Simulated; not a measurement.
Subject: the strain energy of Si, cell A over cell B. The value is E(A) − E(B), in meV per atom.

A: Si (distorted diamond, Imma), 4 atoms in the cell, strained: lattice held at the given values, k-point mesh 6×8×8 on the run's own vectors.
```xyz
4
Lattice="5.4475 0.0000 0.0000 0.0000 3.8520 0.0000 0.0000 0.0000 3.8287" Properties=species:S:1:pos:R:3 pbc="T T T"
Si     0.0022     0.0000     0.0000
Si     1.3597     1.9260     0.0000
Si     2.7260     1.9260     1.9143
Si     4.0834     3.8520     1.9143
```

B: Si (diamond, Fd-3m), 2 atoms in the cell, k-point mesh 10×10×10 on the run's own vectors.
```
CELL_PARAMETERS angstrom
      0.00000     2.73499     2.73499
      2.73499     0.00000     2.73499
      2.73499     2.73499     0.00000
ATOMIC_POSITIONS crystal
  Si 0.75000 0.75000 0.75000
  Si 0.50000 0.50000 0.50000
```

Computed with an electronic-structure code (plane waves, PAW), the program's default PAW set, cutoff 420 eV, 500 eV for r2SCAN. The structures are at rest with PBE, within the held lattices; other levels are single points on them. Neutral cells; Fermi-Dirac smearing of at most 0.05 eV in the solids, energies taken to zero width. The lattices are those relaxed with PBE or held as stated, so at other levels the solids can be strained, which adds to the spread. A dispersion term (D3(BJ), or D4 for r2SCAN) was computed beside these levels and is taken off wherever the name lacks it. Static lattices, no vibrational contributions.

Levels: PBE, PBE+D3(BJ), PBEsol, r2SCAN, r2SCAN+D4.

Task: Do the levels agree on which is lower?

Result: Si (diamond, Fd-3m) (B): PBE (3); Si (distorted diamond, Imma) (A): PBE+D3(BJ) (-3); too close to call: PBEsol (-2), r2SCAN (-1), r2SCAN+D4 (-2) (values in meV/atom; within 2 meV/atom of zero counts as too close to call). The levels span 6 meV/atom, from PBE+D3(BJ) (-3) to PBE (3). They disagree on the sign. A has the smaller volume per atom and B's lattice is the one relaxed with PBE, so a level that prefers a shorter lattice can put A lower. This doesn't mean that diamond is unstable to the distortion at that level's own lattice.

The program is a code for electronic structure.
